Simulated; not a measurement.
The parent structure is Ba in the bcc (W type) structure (space group Im-3m, No. 229; a = 5.0241 Å; relaxed with 0.1 eV smearing). Axes: x, y, z lie along the cube axes.

All numbers come from PBE (PAW; 420 eV plane waves; no spin-orbit coupling).

Base values:

The shortest interatomic distance is 4.351 Å and the pressure is 0.0 GPa. The band gap is zero.

Modification: tensor shear ε_xy = +2.00 % (engineering shear γ = 0.0400); the atoms relax in the strained cell.

What does the calculation give for the energy relative to the base, shortest interatomic distance, pressure and band gap after the change?

The energy grows by 3.2 meV/atom; the shortest interatomic distance drops by 0.058 Å (4.351 Å → 4.293 Å); the pressure (mean of the normal stresses, compression positive) is still 0.0 GPa; the band gap remains zero.

No phonon test of stability was made.
